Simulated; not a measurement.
The reference is Ge2Sb2Te5 in the Petrov stacking (layers Te-Sb-Te-Ge-Te-Te-Ge-Te-Sb along c, with Ge next to the van der Waals gap; space group P-3m1, No. 164; a = 4.233 Å, c = 17.441 Å). Other stackings of the same layers exist and can differ in gap and bond lengths. Axes: x lies along a and z along c of the hexagonal cell.

Level of theory: PBE-D3(BJ), no spin-orbit coupling.

Strains are applied to the cell and any free atomic positions relax; under biaxial strain the out-of-plane vector relaxes too.

One change was made to it. Results:

```tsv
quantity	base	after
shortest interatomic distance	2.832 Å	2.834 Å
band gap	zero	zero
```

Task: Which of these changes matches the shifts?
A) biaxial strain +1.45 %, plane normal [001], relaxed out of plane
B) tensor shear ε_xz = −0.92 %
C) isotropic strain −3.09 %
D) uniaxial strain ε_zz = +1.49 %
E) uniaxial strain ε_xx = −2.48 %

Result: D, uniaxial strain ε_zz = +1.49 %. For comparison, the shortest interatomic distance in the other runs: tensor shear ε_xz = −0.92 % gives 2.825 Å; isotropic strain −3.09 % gives 2.775 Å; biaxial strain +1.45 %, plane normal [001], relaxed out of plane gives 2.850 Å; uniaxial strain ε_xx = −2.48 % gives 2.800 Å.

With Sb and Te present, leaving out spin-orbit coupling can change the band edges. Stability against distortions was not tested. The final runs are not spin-polarised. Gaps under 0.05 eV, about the width of the smearing, are given as zero. The D3 term's C6 switches between coordination references near this geometry, which can add small steps to energies. A zero or small gap of Ge2Sb2Te5 can be the functional's error rather than a property of the material.
